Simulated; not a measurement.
A stack in vacuum: InSe (√7×√7) on hBN (√19×√19), twisted by 4.3° (layers strained to one cell).

The numbers are results of PBE+D3(BJ) (plane waves to 420 eV, PAW), not measurements. No spin–orbit coupling; PBE gaps are too small against experiment. Its k-point mesh 3×3×1, Fermi–Dirac width 0.01 eV. A dipole correction is on.

**Question.** Predict its spacing, binding, gap and band alignment.

**Answer.** gap between facing atomic planes: 3.41 Å
step of the vacuum level across the stack (top less bottom): +0.19 eV
in-plane strain of InSe against the same sheet relaxed alone: +2.6 %
interaction energy of the frozen layers: -14.0 meV/Å²
interaction energy without the D3 term at this geometry: +2.5 meV/Å²
PBE gap over the mesh and listed points off it: 1.17 eV
valence and conduction edges under the vacuum level of the lower face: 5.66 and 4.48 eV
valence and conduction offsets, upper less lower, from the shift of the potential inside the sheets: +0.17 and -3.33 eV
pair of offsets from the separate layers' vacuum levels: -0.04 and -3.54 eV
alignment: type I (straddling)
